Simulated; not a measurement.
**Li2S: energy against volume**

Li2S (antifluorite, Fm-3m, 15.069 Å³/atom and stress up to 0.01 GPa in the relaxed cell, cube axes along x, y and z) under an equal strain ε along all three axes. PBEsol in a plane-wave DFT program (PAW, default set), 420 eV, 10×10×10 Γ-centred mesh, Fermi-Dirac smearing 0.05 eV; ions are relaxed, or left where forces stay under 0.02 eV/Å, within the symmetry of each cell.

Here V stands for volume and E for E less E0.

| volume (Å³/atom) | E less E0 (meV/atom) | pressure (GPa) |
|---|---|---|
| 13.7535 | ? | ? |
| 14.1833 | 7.56 | 2.87 |
| 14.4015 | 4.19 | 2.08 |
| 14.6219 | 1.84 | 1.35 |
| 14.8446 | 0.45 | 0.65 |
| 15.0695 | 0.00 | 0.00 |
| 15.2966 | 0.44 | -0.61 |
| 15.5261 | 1.73 | -1.18 |
| 15.7578 | 3.84 | -1.72 |
| 15.9918 | 6.73 | -2.23 |

Taking the third-order Birch-Murnaghan form, a cubic in V^(-2/3) for E over the 9 complete rows: With u = V^(-2/3) - 0.164, the rows have u = 0.006667, 0.004938, 0.003236, 0.001560, -0.000092, -0.001718, -0.003321, -0.004900, -0.006456. Least squares gives E = 0.002 + 30.91·u + 165822·u² - 61820·u³. Residuals (row less fit): 0.000, -0.001, 0.004, -0.004, -0.001, 0.001, 0.000, 0.001, -0.001; standard error 0.002 (degrees of freedom: 5). Its minimum lies at u = -0.000093, so V0 = (0.163907)^(-3/2) = 15.07. There d²E/du² = 331700 and d³E/du³ = -370900, so B0 = (4/9) × 15.07^(-7/3) × 331700 × 0.160218 = 42.1 GPa (the last factor turns the table's units into GPa), and B0' = 4 + (2/3) × 0.163907 × (-370900)/331700 = 3.9. B0' rests on the cubic coefficient alone and has a standard error well under 0.1 from these residuals.

**Question.** Predict the withheld E at V = 13.7535 from the fit, and compare with the calculation.

**Answer.** u = 0.010204, so E = 0.002 + 30.91 × 0.010204 + 165822 × 0.010204² - 61820 × 0.010204³ = 17.517 meV/atom. The calculation gives 17.50 meV/atom, 0.017 meV/atom below the prediction (0.1 % of the range of E in the table). The row lies outside the fitted rows, so this is an extrapolation. The scatter of the fitted rows lies at the last printed digit.

Other structures, which can take over under pressure, weren't tried. The same form fitted to the pressure column gives B0' = 3.9; series where the two differ by over 0.4 aren't shown. Rows are the converged runs of the series near zero and its far end, less any whose ions stayed unrelaxed beside relaxed ones; series whose fitted rows scatter by over a few per cent of the range, as at a crossing or softening among them, aren't shown in this form.
